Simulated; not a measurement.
# A computed series for PbS: point defects

Consider an 8-atom supercell of PbS in the rock salt structure (space group Fm-3m, No. 225; a = 6.009 Å) at its relaxed geometry.

One neutral defect a cell, atoms relaxed at fixed cell.

Method: PBE, no SOC, earlier PAW set.

| change | largest displacement of a host atom from its site in the perfect cell | pressure |
|---|---|---|
| perfect supercell | – | 0.1 GPa |
| Pb interstitial (started 2.60 Å from the nearest host atom) | 1.35 Å | 6.6 GPa |
| Pb vacancy | 0.22 Å | -2.4 GPa |
| O on a S site | 0.55 Å | 0.5 GPa |
| H interstitial (started 2.60 Å from the nearest host atom), symmetric start | 0.10 Å | 0.5 GPa |
| S on a Pb site (antisite), symmetric start | 0.00 Å | -2.9 GPa |

PbS itself is non-magnetic; other spin states of the defect cells were not ruled out. In so small a cell the defect repeats every few ångströms: this is an ordered compound, not a dilute defect. A case with no gap was solved on a k-mesh chosen for an insulator, which is coarse for it. Defects with a symmetric start kept the site's symmetry and may sit on a saddle (for the antisite, symmetry fixes every atom in this cell, so its 0.00 Å is forced and doesn't show that the lattice would stay put); the others started slightly shaken. Seeded moments were not kept for Pb interstitial (started 2.60 Å from the nearest host atom) and O on a S site.
